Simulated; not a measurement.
For TeO2 (P4₁2₁2, No. 92), LDA (plane waves, PAW) gives:

| Property | Value |
|---|---|
| equilibrium lattice constant a | 4.744 Å |
| c axis length | 7.373 Å |
| cohesive energy | 4.93 eV/atom |

Problem. What does r²SCAN+rVV10 (plane waves, PAW) give for the same quantities?

Solution. 
- lattice constant a: 4.787 Å (grows by 0.9 %)
- lattice parameter c: 7.629 Å (increases by 3.5 %)
- cohesive energy: 3.85 eV/atom (drops by 1.08 eV/atom)

Changes are worked out from the printed values.

Unless a cell is named, each level is at its own relaxed cell (LDA 13.83, r²SCAN+rVV10 14.57 Å³/atom).

Levels without +SOC leave out spin–orbit coupling, which shifts energies and cells of such heavy elements.

The program's density-functional and Hartree–Fock values are scalar-relativistic unless marked +SOC, with PAW data made under PBE.
